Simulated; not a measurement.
# Si (P6₃/mmc, No. 194, 4 atoms in the cell; start mp-165; another form than the element's usual one)

Computed with G0W0@PBEsol (hard PAW, contour deformation, complete-basis limit).

Run with largest k mesh 12×12×4 (not extrapolated in the mesh).

Cell (relaxed with PBEsol):

```
Si
1.0
    3.82969     0.00000     0.00000
   -1.91484     3.31661     0.00000
    0.00000     0.00000     6.31608
Si
4
Direct
  0.33333   0.66667   0.06256
  0.66667   0.33333   0.93744
  0.66667   0.33333   0.56256
  0.33333   0.66667   0.43744
```

| Property | Value |
|---|---|
| band gap | 0.95 eV (indirect) |

Note: the correction to the complete basis was taken at k points off the band edges; the gap holds a correction of +0.12 eV to the complete basis, taken at k points off the band edges.

Computed values are for the static lattice.

A start named mp-… is a Materials Project structure, which need not be a measured phase.

The program is a quantum-chemistry and plane-wave code.
